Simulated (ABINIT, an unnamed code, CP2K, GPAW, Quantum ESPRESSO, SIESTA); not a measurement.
**Pb (Fm-3m, 1 atom in the cell) computed with different codes at matched settings**

Self-consistent single point.

```
CELL_PARAMETERS angstrom
      0.00000     2.52319     2.52319
      2.52319     0.00000     2.52319
      2.52319     2.52319     0.00000
ATOMIC_POSITIONS crystal
  Pb 0.00000 0.00000 0.00000
```

Shared settings, as the unnamed code writes them: kpoints.mp_grid.grid = 11 11 11; scf.occupations.method = fermi_dirac; scf.occupations.width = 0.05 eV. Potentials and cutoffs stand in the table.

```csv
code,model,pressure (GPa),cutoff
ABINIT,"PBEsol, norm-conserving pseudopotentials (PseudoDojo nc-sr-04 PBEsol standard)",-3.00,31 Ha
CP2K,"PBEsol, GPW, DZVP-MOLOPT-SR-GTH basis, GTH-PBE potentials (GTH_POTENTIALS)",-0.97,grid 400 Ry
GPAW,"PBEsol, GPAW PAW datasets PBEsol (made by gpaw-setup)",-3.18,550 eV
Quantum ESPRESSO,"PBEsol, PSlibrary PAW (PBE) pseudopotentials",-4.03,55 Ry
SIESTA,"GGA PBEsol, numerical atomic orbitals DZP, PseudoDojo PBEsol standard norm-conserving potentials (rewritten from UPF to PSML)",-2.41,grid 350 Ry
unnamed code,"PBEsol, default PAW files made with PBE",-2.93,420 eV
```

On the unnamed code's run: spin-orbit coupling is off.

The spread over the programs that give each value: pressure within 3.06 GPa.

CP2K and SIESTA use small atom-centred bases, whose incompleteness enters pressures, forces and empty levels differently from a plane-wave cutoff. CP2K's potential also treats only 4 electrons of Pb as valence, with the 5d shell in the core, where Quantum ESPRESSO, GPAW and SIESTA treat 14, so its pressure differs by more than the basis. The unnamed code's pressure is given at a fixed set of plane waves, as the other plane-wave codes print theirs. In the pressure, CP2K (by 2.11) lies more than 1 GPa from the median of the plane-wave programs.

The starting cell comes from a database of computed structures (which also holds hypothetical and non-ambient phases and stackings), without a prior relaxation at this level. Its lattice was rescaled by a random factor within 2.5 % of one.

Left out of this page: Elk and FLEUR (not drawn, or without a comparable value).

Keys are those of the unnamed code.
